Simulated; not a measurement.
Unnamed-code run on the (110) slab of Ta (cut from a parent of space group no. 229; 4 atoms in the cell): self-consistent single point.

Computed with PBE (plane waves, PAW; the unnamed code).

The change in words: vacuum of 5 angstrom (first run: 14 Å). Reference geometry:
```
CELL_PARAMETERS angstrom
      2.87217     0.00000     0.00000
     -3.82956     2.70791     0.00000
      0.00000     0.00000    21.03530
ATOMIC_POSITIONS crystal
  Ta 0.00000 0.00000 0.33277
  Ta 0.00000 0.50000 0.44426
  Ta 0.00000 0.00000 0.55574
  Ta 0.00000 0.50000 0.66723
```

Reference input (self-consistent single point, DFT, PBE, plane waves, default PAW files): basis.ecutwfc = 420 eV; kpoints.mp_grid.grid = 13 13 1; hamiltonian.xc = pbe; hamiltonian.pseudopotentials = {kind: paw} (the program's default PAW files); scf.occupations.method = gaussian; scf.occupations.width = 0.1 eV. This run's input differs from it in these lines:

Unnamed-code input:
```diff
@@ -5,8 +5,8 @@
     - [-3.829564, 2.707911, 0.000000]
-    - [0.000000, 0.000000, 21.035303]
+    - [0.000000, 0.000000, 12.035299]
   atoms:
-    - { symbol: Ta, position: [0.000000, 0.000000, 0.332774] }
-    - { symbol: Ta, position: [1.000000, 0.500000, 0.444258] }
-    - { symbol: Ta, position: [1.000000, 1.000000, 0.555742] }
-    - { symbol: Ta, position: [1.000000, 0.500000, 0.667226] }
+    - { symbol: Ta, position: [0.000000, 0.000000, 0.207722] }
+    - { symbol: Ta, position: [1.000000, 0.500000, 0.402574] }
+    - { symbol: Ta, position: [1.000000, 1.000000, 0.597426] }
+    - { symbol: Ta, position: [1.000000, 0.500000, 0.792278] }
 basis:
```

Output, abridged:

```
SCF iter   1: F=—  HF=-39726.899674 eV  |F-HF|=—  |Δ(HF+E_count)|=         —  Δρ=9.11e-3  dr2=1.51e0  ethr=1.77e-3  ⟨swp⟩=5.1  Hψ=6483  notcnv=0
all-band conjugate gradients solve this SCF's bands
preconditioner: auto → LDOS
SCF iter   2: F=—  HF=-39726.846098 eV  |F-HF|=—  |Δ(HF+E_count)|=   5.36e-2  Δρ=2.82e-3  dr2=1.02e-2  ethr=1.77e-3  ⟨swp⟩=1.3  Hψ=1981  notcnv=0  defer=7
   [... lines left out ...]
SCF iter   4: F=—  HF=-39726.844990 eV  |F-HF|=—  |Δ(HF+E_count)|=   7.75e-4  Δρ=2.61e-4  dr2=6.18e-4  ethr=1.02e-5  ⟨swp⟩=2.0  Hψ=2124  notcnv=0  defer=38
SCF iter   5: F=—  HF=-39726.844972 eV  |F-HF|=—  |Δ(HF+E_count)|=   1.85e-5  Δρ=6.54e-5  dr2=1.04e-5  ethr=1.19e-6  ⟨swp⟩=1.3  Hψ=1537  notcnv=0  defer=38
SCF iter   6: F=—  HF=-39726.844972 eV  |F-HF|=—  |Δ(HF+E_count)|=   2.79e-7  Δρ=1.94e-5  dr2=3.45e-7  ethr=1.99e-8  ⟨swp⟩=2.4  Hψ=2647  notcnv=0  defer=30
SCF iter   7: F=-39726.844972 eV  HF=-39726.844972 eV  |F-HF|=2.44e-9  |Δ(HF+E_count)|=   2.44e-7  Δρ=5.63e-6  dr2=4.17e-8  ethr=1.92e-10  ⟨swp⟩=9.8  Hψ=7251  notcnv=0
SCF 1 converged in 7 iterations: F = -39726.844972 eV  dr2 = 4.17e-8
Free energy (F): -39726.844972 eV
Internal energy: -39726.815145 eV  (E = F + TS)
E sigma→0 (E₀):  -39726.830059 eV
Entropy (-TS):   -0.029827 eV (-7.457 meV/atom)
Fermi energy:    13.632627 eV
--- Forces (eV/Å), atoms counted from 1 ---
  atom   1  Ta     0.00000000    -0.00000000     0.09369838
  atom   2  Ta    -0.00000000     0.00000000    -0.18995768
  atom   3  Ta     0.00000000    -0.00000000     0.18995768
  atom   4  Ta    -0.00000000     0.00000000    -0.09369838
--- Stress (GPa, compression-positive) ---
       -6.590287       0.453739       0.000000
        0.453739      -6.269445       0.000000
        0.000000       0.000000      -6.068738
  P = ⅓ Tr σ = -6.3095 GPa (-63.095 kbar)
  The stress holds the Pulay correction. Without it, at fixed plane waves, as pw.x and ABINIT print it: P = -6.3507 GPa
```

The run converged in 7 iterations. Against the reference run the free energy goes down by 41.7 meV/atom and the largest force goes from 0.524 to 0.190 eV/Å.

The starting cell has typed, rounded lattice constants, without a prior relaxation at this level. The slab is cut from that crystal, and its faces are unrelaxed. Its lattice was rescaled by up to half a per cent. Spin-orbit coupling is off. Spin polarisation is off.
